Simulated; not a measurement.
The band gap in a series of structures.

Cell A: GaP (zinc blende, F-43m), 2 atoms in the cell, k-point mesh 10×10×10 on the run's own vectors.
```yaml
crystal:
  lattice:
    - [0.00000, 2.75260, 2.75260]
    - [2.75260, 0.00000, 2.75260]
    - [2.75260, 2.75260, 0.00000]
  atoms:
    - { symbol: Ga, position: [0.00000, 0.00000, 0.00000] }
    - { symbol: P, position: [0.75000, 0.75000, 0.75000] }
```

Cell B: GaP (wurtzite, P6₃mc), 4 atoms in the cell; this is a cell whose start was taken from, or built on, an entry of a structure database, and that this text hasn't matched to a measured one, k-point mesh 12×12×6 on the run's own vectors.
```yaml
crystal:
  lattice:
    - [3.88143, 0.00000, 0.00000]
    - [-1.94071, 3.36141, 0.00000]
    - [0.00000, 0.00000, 6.39635]
  atoms:
    - { symbol: Ga, position: [0.66667, 0.33333, 0.49997] }
    - { symbol: Ga, position: [0.33333, 0.66667, 0.99997] }
    - { symbol: P, position: [0.66667, 0.33333, 0.87403] }
    - { symbol: P, position: [0.33333, 0.66667, 0.37403] }
```

Plane-wave PAW calculations with the program, its default PAW set, cutoff 500 eV. The structures are at rest with PBE; other levels are single points on them. Neutral cells; Fermi-Dirac smearing of at most 0.05 eV in the solids, energies taken to zero width. The lattices are those relaxed with PBE, so at other levels the solids can be strained. Spin-orbit coupling is left out. A dispersion term ran beside these levels; it doesn't touch the electrons. Gaps are highest filled to lowest empty Kohn-Sham level on the run's k-point mesh, states of defects and surfaces included; edges off the mesh make the true gap smaller, and under 0.08 eV counts as none; a gap is called direct where the least direct separation is within 0.02 eV of it.

### Question
Predict the band gap (eV) of each cell with r2SCAN.

### Answer
| cell | r2SCAN |
|---|---|
| A | 1.90 (indirect) |
| B | 1.65 (direct) |

With r2SCAN the value of A exceeds that of B by 0.25 eV.
